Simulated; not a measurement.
## Bader charge of O (e)

Cell A: BaO (rock salt, Fm-3m), 2 atoms in the cell, k-point mesh 10×10×10 on the run's own vectors. Conventional cell: a = b = c = 5.5734 Å, α = β = γ = 90.00°.

Cell B: BaO2 (I4/mmm), 3 atoms in the cell, k-point mesh 10×10×10 on the run's own vectors. Conventional cell: a = b = 3.8352 Å, c = 6.9224 Å, α = β = γ = 90.00°.

Computed with an electronic-structure code (plane waves, PAW), the program's default PAW set, cutoff 420 eV. The structures are at rest with PBE; other levels are single points on them. HSE06 runs on coarser k-point meshes. Neutral cells; Fermi-Dirac smearing of at most 0.05 eV in the solids, energies taken to zero width. The lattices are those relaxed with PBE, so at other levels the solids can be strained, which adds to the spread. The runs are scalar-relativistic, without spin-orbit coupling. A dispersion term ran beside these levels; it doesn't touch the electrons. Electrons of density maxima off the nuclei are shared among the atoms. Mean over the atoms, with the range where they differ; positive means electrons lost.

| system | PBE | HSE06 |
|---|---|---|
| A | -1.43 | (withheld) |
| B | -0.79 | -0.82 |

Task: Some entries are withheld; supply them.

Result: 
- A, HSE06: -1.51

The program is a code for electronic structure.
